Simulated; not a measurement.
A geometry from early in the relaxation of O on the (0001) surface of alpha quartz (every outer O closed by H; a constructed slab, bottom: O), one in a cell of 22 Å², started at the site 'top H'.

Host crystal: alpha quartz, with a band gap (PBE, scalar-relativistic without spin-orbit coupling).

```xyz
22
Lattice="5.0211 0.0000 0.0000 -2.5106 4.3484 0.0000 0.0000 0.0000 30.5000" Properties=species:S:1:pos:R:3 pbc="T T T"
O      1.0839     3.5127    10.6099
O      1.3380     0.7784    10.7492
Si     1.0925     2.1638    11.5712
O     -0.4198     1.9726    12.1494
O      2.1200     2.4633    12.8055
Si    -1.4039     2.2753    13.4079
O     -0.8921     3.6150    14.1668
O      3.5810     1.0468    14.4764
Si     2.5984    -0.0040    15.2373
O      1.0730     3.2926    15.9915
O      1.6228     0.7240    16.3133
Si     1.1101     2.0658    17.0598
O     -0.3872     1.8807    17.6621
O      2.1044     2.4003    18.2972
Si    -1.4100     2.2341    18.8811
O     -1.1289     3.5877    19.6952
O      3.4900     0.8530    19.8276
H      1.9387     3.9866    10.5500
H      2.2083     0.3214    10.6551
H     -0.2541     4.0008    19.8527
H      4.5386     0.1824    20.1269
O      4.3619     0.6499    21.1533
```

Slab: 22 atoms, 9.4 Å thick at the start with caps and adatoms under the adsorbate (thin: gaps and levels are the slab's own); k 5x5x1, smearing 0.01 eV, dipole-corrected; one frame; no symmetry held; spin-polarised, no spin-orbit, no U, no dispersion correction.

Task: Which of the free atoms feel forces over three tenths of the largest in PBE, and what are they? Held atoms (counted from 1): 1, 2, 3, 4, 5, 6, 7, 8, 18, 19.

Result: 

```csv
atom,Fx (eV/Å),Fy,Fz
H21,1.65,-0.28,2.90
O22,-0.01,-0.43,-2.75
O17,-1.56,0.53,-0.08
```
